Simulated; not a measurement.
**Effect of Ta → V on TaN**

Take TaN in the rock salt structure (space group Fm-3m, No. 225; a = 4.3963 Å) as the base.

Perturbation: full substitution Ta → V, then cell and atoms are relaxed.

All numbers come from DFT with r2SCAN, PAW potentials and a 500 eV plane-wave cutoff, scalar-relativistic without spin-orbit coupling. Γ-centred 19×19×19 mesh, Fermi–Dirac width 0.05 eV, for the changed cell.

```yaml
volume_per_atom: 8.63 Å³ (base 10.62 Å³)
density: 6.25 g/cm³ (base 15.24 g/cm³)
lattice_parameter_a: 4.103 Å (base 4.396 Å)
shortest_interatomic_distance: 2.051 Å (base 2.198 Å)
band_gap: zero (base zero)
magnetic_state: weakly magnetic (sensitive to the mesh) (base not spin-polarised)
largest_site_moment: 0.30 μB (base 0.00 μB)
```

Other magnetic orders, which the real material may have, were not ruled out. Whether these cells are dynamically stable was not tested. Starting moments died away, wholly or in part, for Ta → V; another magnetic solution may exist. Spin-polarised in the final run: VN; the other runs are not. This is not the structure that TaN has at room temperature and ambient pressure.
